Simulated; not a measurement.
**Several settings converged on a (001) slab of ZrC (cut from a parent of space group no. 225; 8 atoms in the cell)**

```yaml
crystal:
  lattice:
    - [3.33337, 0.00000, 0.00000]
    - [-3.33337, 3.33337, 0.00000]
    - [0.00000, 0.00000, 21.07120]
  atoms:
    - { symbol: C, position: [0.00000, 0.50000, 0.44407] }
    - { symbol: C, position: [0.00000, 0.00000, 0.33221] }
    - { symbol: C, position: [0.00000, 0.50000, 0.66779] }
    - { symbol: C, position: [0.00000, 0.00000, 0.55593] }
    - { symbol: Zr, position: [0.00000, 0.00000, 0.44407] }
    - { symbol: Zr, position: [0.00000, 0.50000, 0.33221] }
    - { symbol: Zr, position: [0.00000, 0.00000, 0.66779] }
    - { symbol: Zr, position: [0.00000, 0.50000, 0.55593] }
```

Base method: PBE (plane waves, PAW).

Base settings: basis.ecutwfc = 30.9 Ry; kpoints.mp_grid.grid = 13 13 1; hamiltonian.xc = pbe; hamiltonian.pseudopotentials = {kind: paw} (the program's default PAW files); scf.occupations.method = fermi_dirac; scf.occupations.width = 0.0073 Ry.

The count of work is k-points × plane waves × bands × iterations; it is no time. 

**The vacuum**

The mesh stays at the base's, so the ladder's end is converged at best in this setting alone.

Only quantities that move along the ladder and can be compared are tabulated.

```tsv
vacuum between outermost atoms (Å)	free energy less the last step's (meV/atom)	largest difference of a force vector from the last step's (eV/Å)	count of work / last
3.0	-150.23	1.613	0.31
4.0	-19.82	0.286	0.39
5.0	3.15	0.131	0.33
6.0	2.93	0.075	0.35
7.0	1.34	0.035	0.38
8.0	0.53	0.015	0.41
10.0	0.07	0.002	0.46
12.0	0.01	0.000	0.52
14.0	0.00	0.000	0.57
17.0	0.00	0.000	0.65
20.0	0.01	0.000	0.73
25.0	0.00	0.000	0.86
30.0	0.00	0.000	1.0
```

Smallest vacuum between outermost atoms (Å) that holds the forces within 0.01 eV/Å of the last step, with all finer ones: 10.0; the step before is off by 0.015 eV/Å.

Smallest vacuum between outermost atoms (Å) that holds the free energy within 2 meV/atom of the last step, with all finer ones: 7.0, at 0.38 of the last step's count of work; the step before is off by 2.9 meV/atom.

Two neighbours can agree and both be off: 5.0 and 6.0 differ by 0.23 meV/atom in the free energy, yet lie about 2.9 meV/atom from the last step.

**The depth of the slab**

On the (001) slab of ZrC (cut from a parent of space group no. 225; 4 atoms in the cell), and deeper slabs.

Surface energy = (E_slab − N e_bulk)/2A, with e_bulk from the bulk crystal on its finest mesh (413 k-points); errors per atom of slab and bulk, whose meshes differ, grow with N.

The mesh stays at the base's, so the ladder's end is converged at best in this setting alone.

Only quantities that move along the ladder and can be compared are tabulated.

```tsv
atoms	unrelaxed surface energy (J/m²)	count of work / last
4	1.752	0.054
8	1.703	0.14
12	1.689	0.29
16	1.688	0.45
20	1.689	0.73
24	1.689	1.0
```

Smallest size that holds the unrelaxed surface energy within 0.02 J/m² of the last step, with all finer ones: 8, at 0.14 of the last step's count of work; the step before is off by 0.063 J/m².

On the base run: the starting cell has typed, rounded lattice constants, without a prior relaxation at this level. The slab is cut from that crystal, and its faces are unrelaxed. Its lattice was rescaled by up to half a per cent. Spin polarisation is off, though cut faces can carry moments; the slab shows no gap. In the base run, forces exceed 1 eV/Å.

Keys are those of the program.
